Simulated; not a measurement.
**Effect of uniaxial strain ε_zz = −3.00 % on KCl**

The parent structure is KCl in the rock salt structure (space group Fm-3m, No. 225; a = 6.381 Å). Axes: x, y, z lie along the cube axes.

One thing is altered: the cell is compressed by 3.00 % along z with no lateral relaxation; the atoms relax in the strained cell.

Level of theory: PBE, without spin-orbit coupling. k-mesh 9×9×9 (Γ-centred); smearing 0.05 eV (Fermi–Dirac).

The volume per atom decreases by 0.97 Å³ to 31.51 Å³ and the space group changes from Fm-3m (No. 225) to I4/mmm (No. 139). The shortest interatomic distance falls by 0.096 Å to 3.095 Å and the energy goes up by 3.8 meV/atom. The pressure (mean of the normal stresses, compression positive) goes from zero to 0.58 GPa and the band gap rises by 0.086 eV, from 5.05 eV to 5.13 eV. The gap character remains direct at Γ and the electron mass becomes 0.47 mₑ along z, 0.44 mₑ across (at Γ) (base: 0.45 mₑ (at Γ)). The valence-band top at Γ (three highest levels, from the VBM) changes from 0.00, 0.00, 0.00 eV to 0.00, -0.02, -0.02 eV and the valley order (the lowest conduction-band minima on the path, energy above the VBM, named in the base's zone) changes from Γ 5.05 eV to Γ 5.13 eV; X along [001] 6.49 eV; X along [100] 6.54 eV. The stress (xx, yy, zz, yz, xz, xy; compression positive) comes out as (0.20, 0.20, 1.35, 0.00, 0.00, 0.00) GPa.

Masses are band curvatures over ±0.01 Å⁻¹ around the edge. No phonon test of stability was made. k-point labels follow each cell's own Brillouin zone.
